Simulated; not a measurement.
A structure of GaN-ML on MoS2 (MoS2 trigonal-prismatic (1H); with S of the lower layer towards Ga/N of the upper; GaN-ML a predicted or substrate-bound sheet, here free; layers strained to one cell) off equilibrium:

```yaml
crystal:
  lattice:
    - [3.15398, 0.00000, 0.00000]
    - [-1.57699, 2.73143, 0.00000]
    - [0.00000, 0.00000, 24.47000]
  atoms:
    - { symbol: S, position: [0.66667, 0.33333, 0.36780] }
    - { symbol: Mo, position: [0.33333, 0.66667, 0.43155] }
    - { symbol: S, position: [0.66667, 0.33333, 0.49530] }
    - { symbol: Ga, position: [0.66667, 0.33333, 0.63220] }
    - { symbol: N, position: [0.33333, 0.66667, 0.63220] }
```

These are PBE (plane waves to 420 eV, PAW) values and carry that method's errors. Scalar-relativistic, without spin–orbit coupling; the runs are not spin-polarised. Its k-point mesh 12×12×1, Fermi–Dirac width 0.01 eV. A dipole correction is on.

What forces act on the atoms (eV/Å, in the order given)?


```csv
atom,Fx,Fy,Fz
S1,0.000,0.000,-0.247
Mo2,0.000,0.000,-0.010
S3,0.000,0.000,0.213
Ga4,0.000,0.000,-0.035
N5,0.000,0.000,0.079
```
